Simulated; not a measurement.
# Evanescent states of CdS (P6_3mc, wurtzite, 4 atoms a cell, 25.5 Å³ an atom) along the normal of (110)

Level of theory: r2SCAN (plane waves, PAW).

No gap correction and no spin-orbit coupling.

Energies count from the valence-band top; κ is the least over a 6×4 mesh across the current.

| E (eV) | κ (1/Å) | where |
|---|---|---|
| 0.04 | 0.043 | Γ |
| 0.14 | 0.071 | Γ |
| 0.23 | 0.089 | Γ |
| 0.32 | 0.102 | Γ |
| 0.41 | … | Γ |
| 0.49 | … | Γ |
| 0.58 | … | Γ |
| 0.68 | … | Γ |
| 0.77 | … | Γ |
| 0.85 | … | Γ |
| 0.94 | … | Γ |
| 1.03 | … | Γ |
| 1.12 | … | Γ |
| 1.22 | … | Γ |
| 1.30 | 0.102 | Γ |
| 1.40 | 0.090 | Γ |
| 1.49 | 0.072 | Γ |
| 1.57 | 0.043 | Γ |

Problem. Some entries are withheld; supply them.

Solution. 
- 0.41, κ (1/Å): 0.111
- 0.49, κ (1/Å): 0.118
- 0.58, κ (1/Å): 0.123
- 0.68, κ (1/Å): 0.127
- 0.77, κ (1/Å): 0.128
- 0.85, κ (1/Å): 0.128
- 0.94, κ (1/Å): 0.127
- 1.03, κ (1/Å): 0.124
- 1.12, κ (1/Å): 0.119
- 1.22, κ (1/Å): 0.112
